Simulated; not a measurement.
Start from NaF in the rock salt structure (space group Fm-3m, No. 225; a = 4.7012 Å). Axes: x, y, z lie along the cube axes.

Method: PBE (PAW, no SOC).

Strains are applied to the cell and any free atomic positions relax; under biaxial strain the out-of-plane vector relaxes too.

One change was made to it. Results:

| quantity | base | after |
|---|---|---|
| band gap | 6.09 eV | 6.01 eV |
| energy relative to the base (free energy F) | 0 meV/atom | +0.8 meV/atom |

Task: Name the change that was made.
A) biaxial strain +1.00 %, plane normal [001], relaxed out of plane
B) biaxial strain −1.00 %, plane normal [001], relaxed out of plane
C) biaxial strain +2.00 %, plane normal [001], relaxed out of plane

Result: A, biaxial strain +1.00 %, plane normal [001], relaxed out of plane. For comparison, the band gap in the other runs: biaxial strain −1.00 %, plane normal [001], relaxed out of plane gives 6.16 eV; biaxial strain +2.00 %, plane normal [001], relaxed out of plane gives 5.93 eV.

No phonon test of stability was made.
